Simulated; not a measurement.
The structure below was relaxed with plane-wave PAW DFT at the r2SCAN level (unnamed code 500 eV), no spin-orbit coupling, earlier PAW set.

Space group Pmmm (No. 47); a = 3.842 Å, b = 3.926 Å, c = 8.666 Å, α = β = γ = 90.00°

| atom | site | symmetry | x | y | z |
|---|---|---|---|---|---|
| Li | 2q | mm2 | 0.0000 | 0.0000 | 0.3286 |
| K | 1f | mmm | 0.5000 | 0.5000 | 0.0000 |
| Li | 1h | mmm | 0.5000 | 0.5000 | 0.5000 |

Q: Write out a cell with all atoms.

A: 
```
KLi3
1.0
    3.84222     0.00000     0.00000
    0.00000     3.92622     0.00000
    0.00000     0.00000     8.66585
Li K
3 1
Direct
  0.00000   0.00000   0.67144
  0.00000   0.00000   0.32856
  0.50000   0.50000   0.50000
  0.50000   0.50000   0.00000
```
This is the conventional cell.

Each cell is one ordered arrangement of few atoms, which overstates ordering effects compared with a random alloy. No phonon test of stability was made. The cell was made from Li by this change: x(K) = 0.25, 4 atoms, P2/m. Under x(K) = 0.25, 4 atoms, P2/m the cell changed shape so far that it is another structure.
